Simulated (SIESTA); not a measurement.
# Worked example: self-consistent single point of a (100) slab of Li3Bi (cut from a parent of space group no. 225; 8 atoms in the cell) in SIESTA

Level of theory: GGA PBE, numerical atomic orbitals DZP, PseudoDojo PBE standard norm-conserving potentials (rewritten from UPF to PSML) (SIESTA).

The input file:

```
# files in the folder: Bi.psml Li.psml (PseudoDojo PBE standard)
SystemName  BiLi3
SystemLabel BiLi3

NumberOfAtoms                8
NumberOfSpecies              2
%block ChemicalSpeciesLabel
  1 83 Bi
  2 3 Li
%endblock ChemicalSpeciesLabel
LatticeConstant              1.0 Bohr
%block LatticeVectors
     8.940755389    0.000000000    0.000000000
    -8.940755389    8.940755389    0.000000000
     0.000000000    0.000000000   28.380473857
%endblock LatticeVectors
AtomicCoordinatesFormat      Fractional
%block AtomicCoordinatesAndAtomicSpecies
     0.000000000    0.000000000    0.667073000  1
     0.000000000    0.500000000    0.444311000  1
     0.500000000    0.000000000    0.332927000  2
     0.500000000    0.500000000    0.332927000  2
     0.000000000    0.000000000    0.444311000  2
     0.500000000    0.500000000    0.555689000  2
     0.500000000    0.000000000    0.555689000  2
     0.000000000    0.500000000    0.667073000  2
%endblock AtomicCoordinatesAndAtomicSpecies

XC.functional                GGA
XC.authors                   PBE
PAO.BasisSize                DZP
PAO.EnergyShift              0.01 Ry
PAO.Polarization.NonPerturbative true
MeshCutoff                   400 Ry
%block kgrid.MonkhorstPack
    8   0   0  0.0
    0   8   0  0.0
    0   0   1  0.0
%endblock kgrid.MonkhorstPack
OccupationFunction           MP
OccupationMPOrder            0
ElectronicTemperature        0.272 eV

MaxSCFIterations             150
SCF.Mixer.Method             Pulay
SCF.Mixer.Weight             0.2
SCF.Mixer.History            6
SCF.DM.Tolerance             1.0E-04
Diag.ParallelOverK           true
WriteForces                  true
```

The program printed (abridged):

```
reinit: Reading from file input.fdf

reinit: System Name: BiLi3
reinit: System Label: BiLi3

coor:   Atomic-coordinates input format  =     Fractional

siesta: Atomic coordinates (Bohr) and species
siesta:      0.00000   0.00000  18.93185  1        1
siesta:     -4.47038   4.47038  12.60976  1        2
siesta:      4.47038   0.00000   9.44863  2        3
siesta:      0.00000   4.47038   9.44863  2        4
siesta:      0.00000   0.00000  12.60976  2        5
siesta:      0.00000   4.47038  15.77072  2        6
siesta:      4.47038   0.00000  15.77072  2        7
siesta:     -4.47038   4.47038  18.93185  2        8

siesta: System type = slab

initatomlists: Number of atoms, orbitals, and projectors:      8    72   100

siesta: ******************** Simulation parameters ****************************
redata: Spin configuration                          = none
redata: Time-Reversal Symmetry                      = T
redata: Number of Atomic Species                    =        2
redata: Mesh Cutoff                                 =   400.0000 Ry
redata: Net charge of the system                    =     0.0000 |e|
redata: Min. number of SCF Iter                     =        0
redata: Max. number of SCF Iter                     =      150
redata: SCF convergence failure will abort job
redata: SCF mix quantity                            = Hamiltonian
redata: Mix DM or H after convergence               =   F
redata: Recompute H after scf cycle                 =   F
redata: Mix DM in first SCF step                    =   T
redata: No kicks to SCF
redata: DM Mixing Weight for Kicks                  =     0.5000
redata: Require Harris convergence for SCF          =   F
redata: Harris energy tolerance for SCF             =     0.000100 eV
redata: Require DM convergence for SCF              =   T
redata: DM tolerance for SCF                        =     0.000100
redata: Require EDM convergence for SCF             =   F
   [... lines left out ...]
diag: Used triangular part                          = Lower
diag: Absolute tolerance                            =  0.100E-15
diag: Orthogonalization factor                      =  0.100E-05
diag: Memory factor                                 =  1.0000

superc: Internal auxiliary supercell:     7 x     5 x     1  =      35
superc: Number of atoms, orbitals, and projectors:    280   2520   3500

                        Single-point calculation

superc: Internal auxiliary supercell:     7 x     5 x     1  =      35
superc: Number of atoms, orbitals, and projectors:    280   2520   3500

outcell: Unit cell vectors (Ang):
        4.731244    0.000000    0.000000
       -4.731244    4.731244    0.000000
        0.000000    0.000000   15.018300

outcell: Cell vector modules (Ang)   :    4.731244    6.690989   15.018300
outcell: Cell angles (23,13,12) (deg):     90.0000     90.0000    135.0000
outcell: Cell volume (Ang**3)        :    336.1797
new_DM -- step:     1
Initializing Density Matrix...

Attempting to read DM from file... Failed...
DM filled with atomic data:

InitMesh: MESH = 54 x 72 x 216 = 839808
InitMesh: Mesh cutoff (required, used) =   400.000   400.033 Ry

stepf: Methfessel-Paxton step function
       Using Hermite-Gauss polynomials of order  0
        iscf     Eharris(eV)        E_KS(eV)     FreeEng(eV)     dDmax    Ef(eV) dHmax(eV)
   scf:    1    -5609.549295    -5624.312684    -5624.399637  0.897733 -5.095998  6.871384
   scf:    2    -5622.596324    -5625.440995    -5625.540989  0.103182 -4.692767  6.068888
   scf:    3    -5623.475591    -5626.176811    -5626.252326  0.160134 -4.675086  3.152706
   scf:    4    -5627.120158    -5626.929251    -5627.017869  0.060487 -4.592705  1.355890
   scf:    5    -5626.982125    -5626.980165    -5627.077932  0.034883 -4.485312  0.623918
   scf:    6    -5626.899184    -5626.974030    -5627.067694  0.019489 -4.451141  0.644427
   scf:    7    -5626.979583    -5626.994804    -5627.092869  0.015114 -4.438710  0.165607
   scf:    8    -5626.996641    -5626.996991    -5627.093857  0.003684 -4.440539  0.073534
   scf:    9    -5626.995502    -5626.996619    -5627.094069  0.002099 -4.435592  0.045829
   scf:   10    -5626.997240    -5626.996983    -5627.094189  0.000788 -4.436449  0.004794
   scf:   11    -5626.996961    -5626.996972    -5627.094190  0.000118 -4.436660  0.001681
   scf:   12    -5626.996968    -5626.996970    -5627.094190  0.000038 -4.436682  0.000885
SCF Convergence by DM+H criterion
max |DM_out - DM_in|         :     0.0000383993
max |H_out - H_in|      (eV) :     0.0008845749
SCF cycle converged after 12 iterations

Using DM_out to compute the final energy and forces

siesta: E_KS(eV) =            -5626.9970

siesta: E_KS - E_eggbox =     -5626.9970

siesta: Atomic forces (eV/Ang):
     1    0.000000    0.000000   -0.098594
     2   -0.000000    0.000000   -0.760797
     3   -0.000000   -0.000000   -0.023014
     4    0.000000    0.000000   -0.023069
     5   -0.000000   -0.000000    0.494968
     6   -0.000000    0.000000    0.038650
     7   -0.000000    0.000000    0.038554
     8    0.000000    0.000000    0.331729
   Tot   -0.000000    0.000000   -0.001574
   Max    0.760797
   Res    0.198705    sqrt( Sum f_i^2 / 3N )
   Max    0.760797    constrained

Stress tensor Voigt[x,y,z,yz,xz,xy] (kbar):        5.90        5.99       -4.54       -0.00        0.00        0.08
(Free)E + p*V (eV/cell)    -5627.6087
Target enthalpy (eV/cell)    -5627.0942

siesta: Program's energy decomposition (eV):
siesta: Ebs     =     -1274.232350
siesta: Eions   =      5953.964183
siesta: Ena     =       352.433125
siesta: Ekin    =      2965.465196
siesta: Enl     =     -1582.774121
siesta: Eso     =         0.000000
siesta: Edftu   =         0.000000
siesta: DEna    =        29.009464
siesta: DUscf   =         1.221596
siesta: DUext   =         0.000000
siesta: Ex      =     -1350.945327
siesta: Ec      =       -87.442718
siesta: Exc     =     -1438.388045
siesta: Eharris =     -5626.996968
siesta: Etot    =     -5626.996970
siesta: FreeEng =     -5627.094190

siesta: Atomic forces (eV/Ang):
siesta:      1    0.000000    0.000000   -0.098594
siesta:      2   -0.000000    0.000000   -0.760797
siesta:      3   -0.000000   -0.000000   -0.023014
siesta:      4    0.000000    0.000000   -0.023069
siesta:      5   -0.000000   -0.000000    0.494968
siesta:      6   -0.000000    0.000000    0.038650
siesta:      7   -0.000000    0.000000    0.038554
siesta:      8    0.000000    0.000000    0.331729
siesta: ----------------------------------------
siesta:    Tot   -0.000000    0.000000   -0.001574

siesta: Stress tensor (static) (eV/Ang**3):
siesta:     0.003685    0.000049   -0.000000
siesta:     0.000049    0.003738   -0.000000
siesta:     0.000000   -0.000000   -0.002831

siesta: Cell volume =        336.179686 Ang**3

siesta: Pressure (static):
siesta:                Solid            Molecule  Units
siesta:          -0.00001667         -0.00002733  Ry/Bohr**3
siesta:          -0.00153048         -0.00250961  eV/Ang**3
siesta:          -2.45209144         -4.02084086  kBar

siesta: Electric dipole (a.u.)  =   -0.000000   -0.000000   -0.792320
siesta: Electric dipole (Debye) =   -0.000000   -0.000000   -2.013876
```

The run converged in 12 iterations.

The starting cell comes from a database of computed structures (which also holds hypothetical and non-ambient phases and stackings), without a prior relaxation at this level. The slab is cut from that crystal, and its faces are unrelaxed. Values carry the incompleteness of an atom-centred basis.

Cost on one core of a shared machine: roughly 70 s.
